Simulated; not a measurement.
Start from WN (space group P-6m2, No. 187; a = 2.843 Å, c = 2.875 Å).

Method: PBEsol, no spin-orbit coupling.

One change was made to it. Results:

```json
[
 {"quantity": "density", "base": "16.33 g/cm³", "after": "14.34 g/cm³"},
 {"quantity": "c/a ratio", "base": "1.011", "after": "1.018"}
]
```

Problem. Name the change that was made.
(A) N → Bi
(B) N → B
(C) W → Ru

Solution. B, N → B. For comparison, the density in the other runs: W → Ru gives 9.99 g/cm³; N → Bi gives 16.08 g/cm³.

No phonon test of stability was made. As relaxed here, WB, RuN and BiW are hypothetical phases, not in the database extracts checked. The final runs are not spin-polarised. An odd electron count without spin: WB, WN, RuN and BiW. BiW changed shape or symmetry markedly on relaxing and may have left the parent's structure type. BiW has a high density of states at the Fermi level and may be magnetic at this level.
